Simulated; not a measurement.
A structure of Co 3C slid on a slip plane (in a parent form that need not be the stable one; started ferromagnetic) off equilibrium:

```yaml
crystal:
  lattice:
    - [2.49033, 0.00000, 0.00000]
    - [-1.24517, 2.15669, 0.00000]
    - [0.00000, 1.79724, 18.30012]
  atoms:
    - { symbol: Co, position: [0.99988, 0.99976, 0.00029], spin: 1.7 }
    - { symbol: Co, position: [0.28701, 0.57402, 0.11117], spin: 1.7 }
    - { symbol: Co, position: [0.57406, 0.14811, 0.22227], spin: 1.7 }
    - { symbol: Co, position: [0.86110, 0.72220, 0.33336], spin: 1.7 }
    - { symbol: Co, position: [0.14815, 0.29630, 0.44444], spin: 1.7 }
    - { symbol: Co, position: [0.43520, 0.87039, 0.55553], spin: 1.7 }
    - { symbol: Co, position: [0.72224, 0.44448, 0.66662], spin: 1.7 }
    - { symbol: Co, position: [0.00928, 0.01857, 0.77772], spin: 1.7 }
    - { symbol: Co, position: [0.29642, 0.59284, 0.88860], spin: 1.7 }
```

Calculation: PBE (plane waves to 420 eV, PAW). Spin–orbit coupling is left out. Its k-point mesh 21×21×3, Fermi–Dirac width 0.05 eV.

Question: What forces act on the atoms (eV/Å, in the order given)?

Answer: 
```tsv
atom	Fx	Fy	Fz
Co1	0.000	-0.454	0.144
Co2	0.000	-0.060	-0.045
Co3	0.000	0.009	0.009
Co4	0.000	0.000	-0.002
Co5	0.000	0.000	0.000
Co6	0.000	0.000	0.002
Co7	0.000	-0.009	-0.009
Co8	0.000	0.060	0.045
Co9	0.000	0.454	-0.144
```
